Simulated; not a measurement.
Input for Pb 3C (ABC stacking, which is fcc, lead's structure at ambient conditions):

Input:
```yaml
crystal:
  lattice:
    - [3.5567471, 0.0, 0.0]
    - [-1.7783736, 3.0802334, 0.0]
    - [0.0, 2.0534889, 2.9040719]
  atoms:
    - { symbol: Pb, position: [0.0, 0.0, 0.0] }
basis:
  ecutwfc: 420
  ecutrho_ratio: 4
  xc_grid: 2
kpoints:
  mp_grid: { grid: [21, 21, 21] }
hamiltonian:
  xc: pbe
  dispersion: none
  pseudopotentials: { kind: paw }
scf:
  n_extra_bands: 12
  occupations: { method: fermi_dirac, width: 0.05 }
output:
  forces: true
  stress: true
relax:
  f_tol: 0.01
  max_steps: 60
  cell: { stress_tol: 0.03 }
```

The numbers are results of PBE (plane waves to 420 eV, PAW), not measurements. Scalar-relativistic, without spin–orbit coupling. Its k-point mesh 21×21×21, Fermi–Dirac width 0.05 eV.

Problem. Write the closing report of this run, without the band table and long remarks, to eight decimals at most.

Solution. 
```
SCF converged after 5 iterations
Free energy (F): -11906.418172 eV
Harris-Foulkes:  -11906.418172 eV  (|F-HF|=5.46e-12)
Internal energy: -11906.414566 eV  (E = F + TS)
E sigma→0 (E₀):  -11906.416369 eV
Entropy (-TS):   -0.003607 eV (-3.607 meV/atom)
Fermi energy:    10.217683 eV
--- Per-component energies (eV) ---
  E_band       = -46.827909
  E_kinetic    = 288.336596
  E_local      = -1049.881418  (includes V_loc(G=0)·N_el)
  E_nonlocal   = 349.519316
  E_hartree    = 415.955413
  E_xc         = -220.559426
  E_vxc        = -132.188533  (∫ρ·V_xc dr)
  E_paw        = -10405.430131  (= ΣΔE_a)
  E_vpaw       = -334.524742  (= ΣTr[D̂ρ^β])
  E_aug_tail   = 0.000047  (compensation charges beyond the density's cutoff)
  E_ewald      = -1284.354962
  E_smearing   = -0.003607  (= −TS)
  E_closure    = 0.000000  (closes the sum)
  Σ components = -11906.418172   (vs F -11906.418172, Δ=0.00e0)
--- Forces (eV/Å), atoms counted from 1 ---
  atom   1  Pb    0.00000000     0.00000000    0.00000000
  max |Σ_I F_I| component: 1.64e-32 eV/Å
--- Stress (GPa, compression-positive) ---
        0.012031       0.000000       0.000000
        0.000000       0.012031       0.000000
        0.000000       0.000000       0.012031
  P = ⅓ Tr σ = 0.0120 GPa (0.120 kbar)
--- Relaxed structure (2 steps of the walk, 2 accepted, 1 SCFs on fresh bases) ---
  F+E_penalty+E_count = -11906.41817243 eV   max|allowed force component| = 0.000e0 eV/Å   (the final SCF, on the basis selected at the relaxed cell)
  cell:  # Å, volume = 31.9593 Å³
    - [3.56208341, 2.89108243e-8, -2.04430396e-8]
    - [-1.78104173, 3.08485471, 2.79257117e-8]
    - [0.0, 2.05656980, 2.90842894]
  atoms:
    - { symbol: Pb, position: [0.0, 0.0, 0.0] }
```

Cost: around 13 core-seconds (rough).
